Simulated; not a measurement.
CdS: uniaxial stress, 1 GPa compression along z

Consider CdS in the zinc blende structure (space group F-43m, No. 216; a = 5.927 Å). Axes: x, y, z lie along the cube axes.

It is then changed as follows: uniaxial stress, 1 GPa compression along z, with the cell and atoms free to relax against it.

Calculations: PBE (PAW, no spin-orbit coupling), earlier PAW set. Settings: 10×10×10 k-points, 0.05 eV Fermi–Dirac smearing.

The volume per atom shrinks by 0.20 Å³ (26.03 Å³ → 25.83 Å³) and the shortest interatomic distance decreases by 0.5 pm, from 256.7 pm to 256.2 pm. The energy grows by 3.5 meV/atom and the band gap falls by 0.09 eV (1.04 eV → 0.95 eV). The gap character remains direct at Γ and the electron mass goes from 0.12 mₑ (at Γ) to 0.11 mₑ along z, 0.12 mₑ across (at Γ). The hole mass amounts to 0.12 mₑ along z, 0.80 mₑ across (at Γ) and the valence-band top at Γ (three highest levels, from the VBM) becomes 0.00, -0.15, -0.15 eV (base: 0.00, 0.00, 0.00 eV). The strain response (xx, yy, zz) is (+1.71, +1.71, −4.08) %.

Effective masses come from finite differences of ±0.01 Å⁻¹. Stability under load was not tested beyond the relaxation. k-point labels follow each cell's own Brillouin zone.
